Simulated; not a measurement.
WC (hexagonal), cell W36C36, started from the crystal [in the run: it stayed crystalline; mean temperature 922 K (target 900 K); density 15.21 g/cm³, volume +3 % from the start crystal's], 900 K. 24 frames were taken from MD with PBE run with an electronic-structure code and computed both with PBE and with ASE with the machine-learned potential CHGNet 0.3.0.

| Property | Value |
|---|---|
| plane-wave cutoff | 420 eV |
| k-points | one point, (1/4, 1/4, 1/4) |
| Fermi-Dirac width | 0.086 eV |
| spin | not polarised; no spin-orbit coupling |

Preparation at the same level, by Langevin dynamics: warm 0.06 ps from 1800 K down to 900 K; settle 0.94 ps at 900 K, volume free; hold 0.19 ps at 900 K. The single k-point off the zone centre breaks the cell's symmetry and adds a spurious shear stress. A crystal that survives a few picoseconds in a small periodic cell needn't be the stable phase at this temperature. On the run's last frame a denser k-mesh moved the forces by 0.049 eV/Å rms, the static pressure by 0.01 GPa and the free energy by -1 meV/atom, which is about how far such values are converged. Warnings of the run: stress scf threshold loose, symmetry auto disabled.

**Question.** How well does the machine-learned potential reproduce the DFT forces, energies and pressure here?

**Answer.** 
```json
{
 "rms force component in DFT": "1.35 eV/Å",
 "rms force difference, CHGNet less DFT": "0.699 eV/Å",
 "relative_force_difference": "52 %",
 "slope of CHGNet against DFT forces": "0.51",
 "rms_difference_of_relative_energies": "3.9 meV/atom",
 "spread of DFT energies over the frames": "7.6 meV/atom",
 "static pressure, CHGNet less DFT": "+4.94 GPa",
 "force_difference_by_element": "C 0.469, W 0.871 eV/Å"
}
```
Forces are off by 52 % of their rms size; a slope under 1 means that the potential is too soft. The potential was trained on another code's PBE and PBE+U relaxation paths of database crystals (MPtrj), so part of the difference is that of settings: a denser k-mesh moves the DFT forces of one frame by 0.049 eV/Å rms and its pressure by 0.01 GPa.
